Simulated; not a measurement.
## Effect of uniaxial strain ε_zz = +2.20 % on Rh

Start from Rh in the fcc (Cu type) structure (space group Fm-3m, No. 225; a = 3.832 Å; relaxed with 0.1 eV smearing). Axes: x, y, z lie along the cube axes.

Perturbation: the cell is stretched by 2.20 % along z with no lateral relaxation; the atoms relax in the strained cell.

Computed with an electronic-structure code, PBE, PAW, cutoff 420 eV, spin-orbit coupling left out, earlier PAW set. Γ-centred 29×29×29 mesh, Fermi–Dirac width 0.1 eV.

```csv
quantity,base,changed,shift
volume per atom,14.07 Å³,14.38 Å³,+0.31 Å³
space group,Fm-3m (No. 225),I4/mmm (No. 139),–
shortest interatomic distance,2.710 Å,2.710 Å,0.000 Å
energy relative to the base (free energy F),0 meV/atom,+8.2 meV/atom,+8.2 meV/atom
band gap,zero,zero,–
"stress (xx, yy, zz, yz, xz, xy; compression positive)",–,"(-3.6, -3.6, -8.3, 0.0, 0.0, 0.0) GPa",–
```

Final structure:

```yaml
crystal:
  lattice:
    - [0.00000, 1.91608, 1.95823]
    - [1.91608, 0.00000, 1.95823]
    - [1.91608, 1.91608, 0.00000]
  atoms:
    - { symbol: Rh, position: [0.00000, 0.00000, 0.00000] }
```

Cost of the whole job for the changed cell (relaxation, final SCF and bands): around 80 core-seconds (rough).

Stability against distortions was not tested. The final runs are not spin-polarised. Rh lies near a magnetic instability that expansion can trigger; it was not tested.
